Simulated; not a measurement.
## A computed series for GaN: alloy series

Consider GaN in the zinc blende structure (space group F-43m, No. 216; a = 4.498 Å).

The other end (x = 1) is AlN in the zinc blende structure (space group F-43m, No. 216): 10.49 Å³/atom, gap 3.19 eV; this end may not be an ambient phase.

Al replaces a fraction x of Ga; each row is one arrangement (x, atoms in the cell, starting space group or random), fully relaxed.

Level of theory: PBEsol, PAW, 420 eV (no spin-orbit coupling).

| change | band gap | shortest interatomic distance |
|---|---|---|
| base | 1.70 eV | 1.948 Å |
| x(Al) = 0.25, 8 atoms, I-42m | 2.27 eV | … |
| x(Al) = 0.25, 8 atoms, R3m | 2.10 eV | 1.889 Å |
| x(Al) = 0.25, 8 atoms, Cm | 2.20 eV | 1.889 Å |
| x(Al) = 0.667, 6 atoms, P3m1 | … | … |
| x(Al) = 0.75, 8 atoms, P-43m | … | 1.895 Å |

Q: What belongs in the blanks?

A: 
- x(Al) = 0.25, 8 atoms, I-42m, shortest interatomic distance: 1.892 Å
- x(Al) = 0.667, 6 atoms, P3m1, band gap: 2.93 eV
- x(Al) = 0.667, 6 atoms, P3m1, shortest interatomic distance: 1.887 Å
- x(Al) = 0.75, 8 atoms, P-43m, band gap: 3.32 eV

Each cell is one ordered arrangement of few atoms, which overstates ordering effects compared with a random alloy. Stability against distortions was not tested. This is not the structure that GaN has at room temperature and ambient pressure. This is not the structure that AlN has at room temperature and ambient pressure.
